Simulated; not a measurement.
Consider interstitial Al in spinel MgAl2O4, charge state +3. The step: several atoms move together, Mg the farthest; the atom moves 2.22 Å along (0.19, -0.19, 0.00) of the unit cell; the moving atom starts with neighbours Mg at 2.40; O at 1.89, 2 O at 2.01, 2 O at 2.19, O at 2.38 Å and ends with Mg at 2.40; O at 1.89, 2 O at 2.01, 2 O at 2.19, O at 2.38 Å. DFT values are from the program (plane-wave PAW, 420 eV unless said) in a cell of 56 host sites, spin-restricted, static, with no finite-size correction. The charge state is imposed; whether it is stable for some Fermi level was not computed. Sites that were not tried may lie lower. For the PBE band: the check of the saddle point's order was inconclusive, and it lies on a symmetry element of the cell, where a band can be held.

```csv
Level,Forward barrier (eV),Cost of the band or of the saddle's single point
"CHGNet universal potential (has no charge state), its own band",0.36,-
"PBE, the Γ point alone, band relaxed",0.85,around 50 core-minutes (rough)
"PBE, a 2×2×2 k-point mesh shifted by half a step, same geometries",0.86,about 80 core-seconds (a rough figure)
"r2SCAN at 500 eV, the Γ point alone, same geometries",0.86,roughly 30 core-seconds
```

The program is a quantum-chemistry and plane-wave code.
